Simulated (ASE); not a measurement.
ZrC (rock salt; ideal stoichiometry), cell Zr32C32, with the crystal as the starting point [in the run: it stayed crystalline; mean temperature 1857 K (target 1850 K)]; MD at a mean temperature of 1857 K and a mean pressure of 0.0 GPa, 2.3 ps sampled (in preparation the cell's shape was held).

Question: Predict the position and height of the first peak of g(C-C) from the machine-learned potential CHGNet 0.3.0 (ASE).

Answer: 
The first peak of g(C-C) is 3.37 Å, height 4.7.
